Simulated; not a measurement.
```
CELL_PARAMETERS angstrom
      2.48948     0.00000     0.00000
     -1.24474     2.15596     0.00000
      0.00000     0.00000    20.34390
ATOMIC_POSITIONS crystal
  Ni 0.00000 0.00000 0.00011
  Ni 0.33333 0.66667 0.10032
  Ni 0.66667 0.33333 0.20015
  Ni 0.00000 0.00000 0.30008
  Ni 0.33333 0.66667 0.40000
  Ni 0.66667 0.33333 0.49992
  Ni 0.00000 0.00000 0.59985
  Ni 0.33333 0.66667 0.69968
  Ni 0.66667 0.33333 0.79989
  Ni 0.33333 0.66667 0.90000
```
Starting moments (μB, in the order of the record's atoms Ni Ni Ni Ni Ni Ni Ni Ni Ni Ni): 0.7 0.7 0.7 0.7 0.7 0.7 0.7 0.7 0.7 0.7.

Method: PBE (plane waves to 420 eV, PAW). Spin–orbit coupling is left out. Its k-point mesh 27×27×5, Fermi–Dirac width 0.1 eV.

Problem. This stack holds a planar fault. Which, and at what energy?

Solution. 1 × extrinsic fault in 3C of Ni (started ferromagnetic), layers hccccccchc; about 145 mJ/m² each.
